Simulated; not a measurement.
The reference is Ga3Co (space group P4_2/mnm, No. 136; a = 6.168 Å, c = 6.361 Å; non-magnetic).

Computed with PBEsol/PAW, spin-orbit coupling left out.

Base values:

Volume per atom: 15.13 Å³

The change: a hydrostatic pressure of 10 GPa.

**Question.** What happens to the volume per atom?

**Answer.** The volume per atom shrinks by 1.08 Å³ (15.13 Å³ → 14.05 Å³).

Load acts through the strain it causes; cell and atoms are relaxed under it. Whether these cells are dynamically stable was not tested. Competing high-pressure phases were not computed. Seeded moments were not kept for the base. All final runs are without spin polarisation.
